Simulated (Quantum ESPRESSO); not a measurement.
Quick settings and what they miss: IrPt₃ (Pm-3m, 4 atoms in the cell)

Self-consistent single point.

```
IrPt3
1.0
    3.94137     0.00000     0.00000
    0.00000     3.94137     0.00000
    0.00000     0.00000     3.94137
Ir Pt
1 3
Direct
  0.00000   0.00000   0.00000
  0.00000   0.50000   0.50000
  0.50000   0.00000   0.50000
  0.50000   0.50000   0.00000
```

Method of the run: LDA (PZ), GBRV 1.5 ultrasoft (LDA) pseudopotentials (plane waves; Quantum ESPRESSO).

Base settings: ecutwfc = 40 Ry; ecutrho = 320 Ry; occupations = smearing; smearing = gauss; degauss = 0.0099958 Ry; potentials = {Ir: ir_lda_v1.2.uspp.F.UPF, Pt: pt_lda_v1.4.uspp.F.UPF}; K_POINTS = automatic 7 7 7 0 0 0; conv_thr = 1e-10 Ry; mixing_beta = 0.3.

Tight run (finer mesh or higher cutoff; not a proven limit): ecutwfc: 40 Ry → 56 Ry; ecutrho: 320 Ry → 448 Ry; conv_thr: 1e-10 Ry → 7.3e-11 Ry; K_POINTS: automatic 7 7 7 0 0 0 → automatic 10 10 10 0 0 0. It gave Fermi level (on the code's own zero) 21.93 eV; pressure -15.70 GPa.

Quick runs, as changes from the base:
- A: the base itself
- B: ecutwfc: 40 Ry → 55 Ry; ecutrho: 320 Ry → 440 Ry; smearing: gauss → cold; degauss: 0.0099958 Ry → 0.019992 Ry; pseudopotentials: {Ir: ir_lda_v1.2.uspp.F.UPF, Pt: pt_lda_v1.4.uspp.F.UPF} → {Ir: Ir_pbe_v1.2.uspp.F.UPF, Pt: Pt.pbe-spfn-rrkjus_psl.1.0.0.UPF}; K_POINTS: automatic 7 7 7 0 0 0 → automatic 4 4 4 0 0 0; input_dft: default → pbesol [PBEsol]
- C: ecutwfc: 40 Ry → 20 Ry; ecutrho: 320 Ry → 160 Ry; K_POINTS: automatic 7 7 7 0 0 0 → automatic 2 2 2 0 0 0
- D: ecutwfc: 40 Ry → 28 Ry; ecutrho: 320 Ry → 224 Ry; smearing: gauss → fd; degauss: 0.0099958 Ry → 0.019992 Ry; conv_thr: 1e-10 Ry → 7.3e-06 Ry; K_POINTS: automatic 7 7 7 0 0 0 → automatic 8 8 8 0 0 0
- E: ecutwfc: 40 Ry → 24 Ry; ecutrho: 320 Ry → 192 Ry; K_POINTS: automatic 7 7 7 0 0 0 → automatic 6 6 6 0 0 0

Energies are extrapolated to zero smearing width, which holds to low order in the width alone (under cold and Methfessel-Paxton smearing the free energy itself is taken).

Dashes: energy of B, another energy zero; time of C, D, E, under 30 s; pressure of D, not trusted under this conv_thr with d or f elements.

† marks runs with another functional, U, potentials or spin treatment: their distance from the tight run is not a convergence error alone. B's Pt potential also treats the 4f electrons as valence (111 electrons in the cell instead of 63) and needs a higher cutoff than 55 Ry, so B's large pressure shift is mostly a cutoff artefact and not the effect of PBEsol.

The count of work is k-points × plane waves × bands × iterations; it is no time. Core times come from one kind of shared machine and are given to one figure; runs under 30 s give none.

The starting cell comes from a database of computed structures (which also holds hypothetical and non-ambient phases and stackings), without a prior relaxation at this level. Its lattice was rescaled by a random factor within 2.5 % of one. Spin polarisation is off. In the base run, with a pressure of about -16 GPa the cell is away from its equilibrium volume at this level.

| run | energy less tight (meV/atom) | pressure less tight (GPa) | count of work / tight | core time / tight (rough) |
|---|---|---|---|---|
| A | 23.4 | -0.49 | 0.23 | 0.4 |
| B† | – | -42.47 | 0.31 | 0.9 |
| C | 4791.5 | -276.28 | 0.016 | – |
| D | 123.5 | – | 0.17 | – |
| E | 868.1 | -67.34 | 0.10 | – |

Among the runs at the tight run's level, the energy misses run from 23.4 to 4791.5 meV/atom.

Left out of this page: 1 run of the series outside the window shown, repeating another row's setting, or not comparable.
